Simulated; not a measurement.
**AlN, response to strain**

The parent structure is AlN in the zinc blende structure (space group F-43m, No. 216; a = 4.378 Å). Axes: x, y, z lie along the cube axes.

Strains are applied to the cell and any free atomic positions relax.

Method: DFT with PBEsol, PAW potentials and a 420 eV plane-wave cutoff, no SOC.

```json
[
 {"variant": "base", "electron mass": "0.52 mₑ along k, 0.32 mₑ across (at X)", "band gap": "3.19 eV", "volume per atom": "10.49 Å³", "smallest direct gap": "4.06 eV"},
 {"variant": "uniaxial strain ε_zz = −3.00 %", "electron mass": "0.49 mₑ along k, 0.33 mₑ across (at X)", "band gap": "3.04 eV", "volume per atom": "10.17 Å³", "smallest direct gap": "4.24 eV"},
 {"variant": "uniaxial strain ε_zz = −2.50 %", "electron mass": "0.49 mₑ along k, 0.33 mₑ across (at X)", "band gap": "___", "volume per atom": "10.22 Å³", "smallest direct gap": "___"},
 {"variant": "uniaxial strain ε_zz = −2.00 %", "electron mass": "0.50 mₑ along k, 0.33 mₑ across (at X)", "band gap": "3.09 eV", "volume per atom": "10.28 Å³", "smallest direct gap": "4.18 eV"},
 {"variant": "uniaxial strain ε_zz = −1.50 %", "electron mass": "0.50 mₑ along k, 0.32 mₑ across (at X)", "band gap": "3.11 eV", "volume per atom": "10.33 Å³", "smallest direct gap": "4.15 eV"},
 {"variant": "uniaxial strain ε_zz = −1.00 %", "electron mass": "0.51 mₑ along k, 0.32 mₑ across (at X)", "band gap": "3.14 eV", "volume per atom": "10.38 Å³", "smallest direct gap": "4.12 eV"},
 {"variant": "uniaxial strain ε_zz = −0.50 %", "electron mass": "0.51 mₑ along k, 0.32 mₑ across (at X)", "band gap": "3.17 eV", "volume per atom": "10.43 Å³", "smallest direct gap": "4.09 eV"},
 {"variant": "uniaxial strain ε_zz = +1.00 %", "electron mass": "0.51 mₑ along k, 0.32 mₑ across (at X)", "band gap": "3.16 eV", "volume per atom": "10.59 Å³", "smallest direct gap": "3.96 eV"},
 {"variant": "uniaxial strain ε_zz = +1.50 %", "electron mass": "0.52 mₑ along k, 0.32 mₑ across (at X)", "band gap": "3.14 eV", "volume per atom": "10.64 Å³", "smallest direct gap": "3.91 eV"},
 {"variant": "uniaxial strain ε_zz = +2.00 %", "electron mass": "0.52 mₑ along k, 0.32 mₑ across (at X)", "band gap": "3.12 eV", "volume per atom": "10.70 Å³", "smallest direct gap": "3.86 eV"}
]
```

Fill in the withheld entries from the trend.


- uniaxial strain ε_zz = −2.50 %, band gap: 3.06 eV
- uniaxial strain ε_zz = −2.50 %, smallest direct gap: 4.21 eV

Masses are band curvatures over ±0.01 Å⁻¹ around the edge. Along k means along the line from Γ to the band edge. No phonon test of stability was made. This is not the structure that AlN has at room temperature and ambient pressure.
